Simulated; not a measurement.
Consider SnO (space group P4/nmm, No. 129; a = 3.7685 Å, c = 4.5571 Å; layered, stacked along the Cartesian z axis; relaxed with 0.1 eV smearing). Axes: x, y, z lie along a, b, c of the conventional cell.

Computed with PBEsol-D3(BJ) (PAW, no spin-orbit coupling). At this level the layers sit too close together and the bands overlap, so SnO comes out metallic; the real material is a semiconductor.

The change: tensor shear ε_xy = +1.95 % (engineering shear γ = 0.0390), atoms relaxed at fixed cell.

Q: Predict the stress tensor and what it implies for the stiffness.

A: Stress of the strained cell less that of the base (GPa, compression positive):
```
    0.1    -3.7     0.0
   -3.7     0.1     0.0
    0.0     0.0     0.0
```

Then −Δσ/γ with γ = 2ε = 0.0390 gives secant stiffness values (nonlinear terms included at this strain): C66 ≈ 94 GPa.

As a check, the harmonic strain energy −½ V₀ Δσ:ε is 7.2 meV/atom; the computed energy rise is 7.2 meV/atom.

Stability against distortions was not tested. All final runs are without spin polarisation.
